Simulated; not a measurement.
Functionals compared on CH3 on the 1x1 (100) surface of rock-salt TiC (cut with top plane C + Ti), one in a 2x2 cell, started at the site 'hollow C-C-Ti-Ti', in the program (plane waves, PAW). The structure was relaxed with PBE; the other rows are single points on it, each with its references at the same level. Cutoff 420 eV (500 eV for r2SCAN).

Host crystal: rock-salt TiC, a metal or without a clear band gap (PBE).

Set-up: 36 atoms, 6.6 Å thick at the start under the adsorbate (thin: gaps and levels are the slab's own); mesh 5x5x1; 0.1 eV smearing; dipole correction on; 16 atoms held, the rest relaxed; start symmetry kept, larger cells not searched; no spin, no spin-orbit, no U, no dispersion correction. At the end it is bonded to C + 2 Ti. In PBE it is, or lies within 0.03 eV of, the lowest of the starts that converged. These notes are the PBE run's. Adsorption energies are against CH4(g) − ½ H2(g). A negative adsorption energy means that the adsorbate is more stable on the surface than in its reference.

```csv
functional,adsorption energy (eV),work function of the top face (eV),change of the work function (eV),rough cost of the single point
PBE,0.49,3.42,-1.03,–
RPBE,0.79,3.29,-1.00,roughly 2.6 core-minutes
r2SCAN,[?],[?],[?],very roughly 4 core-minutes
```

**Question.** What belongs in the gaps?

**Answer.** 
- r2SCAN, adsorption energy (eV): 0.38
- r2SCAN, work function of the top face (eV): 3.42
- r2SCAN, change of the work function (eV): -1.10

The program is a first-principles code.
